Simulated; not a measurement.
Terminations of the (110) surface of germanium, measured from the surface 'H on every dangling bond'. Atoms come from or go to: B: alpha boron, C: graphite, Cl: ½ Cl2(g), Ge: germanium, H: ½ H2(g), N: ½ N2(g), O: ½ O2(g), P: black phosphorus, Si: silicon. ΔE is the energy of forming the row's surface from that one (negative: more stable at these reservoirs); the vacuum level's shift is aligned on the shared bottom. No zero-point or thermal terms. These are constructed structures in small cells; real faces may alloy, dewet or reconstruct in larger ones, and not all known structures of the face are among them. Slabs of about 15 Å, Fermi-Dirac smearing of 0.025 eV. Bottom of the slabs: built like the top, H on every dangling bond, free. Relaxed from the named starts with such symmetry as they have, on meshes of like density; energies extrapolated to zero smearing; spin only where a row says so; no spin-orbit coupling, no U. Brackets mark spin-polarised runs, whose order is one that fits the cell. Where a second, spin-polarised start was run, the lower counts. A dash marks a value that is undefined for that row (no clear gap, or no work function of a gapped slab) or was not read reliably on its mesh.

These are PBE (plane waves to 420 eV, PAW) values and carry that method's errors.

```json
[
 {"surface": "P on one of 2 surface atoms (three bonds, no cap there), H on every dangling bond elsewhere", "atoms added per 1x1": "-1 Ge, -1 H, +1 P", "ΔE per 1x1 (eV)": "___", "shift of the vacuum level (eV)": "0.37", "work function (eV)": "–"},
 {"surface": "B on one of 2 atoms under the surface, Cl on every dangling bond (like top atoms buckled by 0.5 Å) [spin start, no net moment]", "atoms added per 1x1": "+1 B, +2 Cl, -1 Ge, -2 H", "ΔE per 1x1 (eV)": "-1.23", "shift of the vacuum level (eV)": "1.99", "work function (eV)": "6.59"},
 {"surface": "Si on one of 2 atoms of the third shell, H on every dangling bond", "atoms added per 1x1": "-1 Ge, +1 Si", "ΔE per 1x1 (eV)": "0.07", "shift of the vacuum level (eV)": "-0.01", "work function (eV)": "–"},
 {"surface": "Si on one of 2 surface atoms, Cl on every dangling bond", "atoms added per 1x1": "+2 Cl, -1 Ge, -2 H, +1 Si", "ΔE per 1x1 (eV)": "-2.84", "shift of the vacuum level (eV)": "1.49", "work function (eV)": "–"},
 {"surface": "NH2 on every dangling bond", "atoms added per 1x1": "+2 H, +2 N", "ΔE per 1x1 (eV)": "-1.57", "shift of the vacuum level (eV)": "-1.04", "work function (eV)": "–"},
 {"surface": "C on one of 2 atoms under the surface, Cl on every dangling bond (like top atoms buckled by 0.7 Å)", "atoms added per 1x1": "+1 C, +2 Cl, -1 Ge, -2 H", "ΔE per 1x1 (eV)": "-0.25", "shift of the vacuum level (eV)": "1.88", "work function (eV)": "6.29"},
 {"surface": "P on one of 2 atoms under the surface, no caps (like top atoms buckled by 0.9 Å) [spin start, no net moment]", "atoms added per 1x1": "-1 Ge, -2 H, +1 P", "ΔE per 1x1 (eV)": "1.04", "shift of the vacuum level (eV)": "0.19", "work function (eV)": "4.15"},
 {"surface": "H on every dangling bond", "atoms added per 1x1": "none", "ΔE per 1x1 (eV)": "0.00", "shift of the vacuum level (eV)": "0.00", "work function (eV)": "–"},
 {"surface": "Si on one of 2 surface atoms, no caps", "atoms added per 1x1": "-1 Ge, -2 H, +1 Si", "ΔE per 1x1 (eV)": "___", "shift of the vacuum level (eV)": "0.31", "work function (eV)": "4.72"},
 {"surface": "no caps (top atoms kept level by symmetry, so free buckling may lie lower) [spin, 1.1 μB a cell]", "atoms added per 1x1": "-2 H", "ΔE per 1x1 (eV)": "1.37", "shift of the vacuum level (eV)": "0.32", "work function (eV)": "4.66"},
 {"surface": "Si on all surface atoms, H on every dangling bond", "atoms added per 1x1": "-2 Ge, +2 Si", "ΔE per 1x1 (eV)": "-0.19", "shift of the vacuum level (eV)": "-0.03", "work function (eV)": "–"},
 {"surface": "OH on every dangling bond", "atoms added per 1x1": "+2 O", "ΔE per 1x1 (eV)": "___", "shift of the vacuum level (eV)": "1.46", "work function (eV)": "–"}
]
```

Question: What belongs in the gaps?

Answer: 
- P on one of 2 surface atoms (three bonds, no cap there), H on every dangling bond elsewhere, ΔE per 1x1 (eV): -0.01
- Si on one of 2 surface atoms, no caps, ΔE per 1x1 (eV): 1.22
- OH on every dangling bond, ΔE per 1x1 (eV): -5.28
